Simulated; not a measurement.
Adsorption energy and surface dipole of F on monolayer 1H MoS2, one in a 3x3 cell, started at the site 'over Mo at depth 1.6 Å' but bound on top of an S atom (F–S 1.85 Å) in the relaxed structure used here, worked from the runs' numbers; total energies count from the potentials' own zero.

Host crystal: monolayer 1H MoS2, with a band gap (PBE, scalar-relativistic without spin-orbit coupling).

The numbers are results of HSE06, at the PBE geometry (plane waves to 420 eV, PAW), not measurements.

Slab: 28 atoms; k 2x2x1, smearing 0.01 eV, dipole-corrected; single point; no symmetry held, on the structure that PBE left; spin-polarised, ending with about 1.0 μB a cell; orders that need a larger cell were not tried, no spin-orbit, no U, no dispersion correction. The program's check for a lower electronic state was not made. It is one chosen start, not shown to be the lowest state of the adsorbate.

```csv
quantity,value
slab with the adsorbate,-61697.780 eV
"clean slab, same cell and mesh",-60892.276 eV
"reference, ½ F2(g)",-805.236 eV
area of the cell,79.05 Å²
change of the step from the bottom to the top vacuum level,0.574 eV
```

Problem. What is the adsorption energy against this reference?

Solution. E(slab + adsorbate) − E(slab) − E(reference) = -0.27 eV, so in this state the adsorbate is more stable than in the reference, at a coverage of 1.27 a nm².

Problem. What dipole does adsorption add to the slab along the outward normal (Helmholtz relation, ε₀ = 0.005526 e/(V·Å))?

Solution. p = −ε₀·A·ΔV = -0.251 e·Å = -1.20 D; its negative end points to the vacuum, which raises the vacuum level.
